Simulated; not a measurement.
CsCl-type RbAu, treated with LDA (PAW).

Numerical settings: plane-wave cutoff 520 eV, 8×8×8 k mesh, Fermi–Dirac smearing 0.01 eV, scalar-relativistic PAW data made under PBE.

Cell (measured lattice):

```cif
data_AuRb
_chemical_formula_sum 'Au1 Rb1'
_space_group_name_H-M_alt 'P 1'
_space_group_IT_number 1
_cell_length_a 4.09800
_cell_length_b 4.09800
_cell_length_c 4.09800
_cell_angle_alpha 90.000
_cell_angle_beta 90.000
_cell_angle_gamma 90.000
loop_
_space_group_symop_operation_xyz
  'x, y, z'
loop_
_atom_site_label
_atom_site_type_symbol
_atom_site_fract_x
_atom_site_fract_y
_atom_site_fract_z
_atom_site_occupancy
Au1 Au 0.00000 0.00000 0.00000 1
Rb1 Rb 0.50000 0.50000 0.50000 1
```

Problem. Give the computed band gap, smallest direct gap on the k points sampled and Γ–Γ gap.

Solution. 
- band gap = 0.14 eV
- smallest direct gap on the k points sampled = 1.60 eV
- Γ–Γ gap = 7.10 eV

Note: cell and atoms aren't relaxed at this level (pressure -2.3 GPa).

Spin–orbit coupling is not included; it can close the smallest gap of 0.14 eV.

Static lattice: no zero-point or thermal effects.
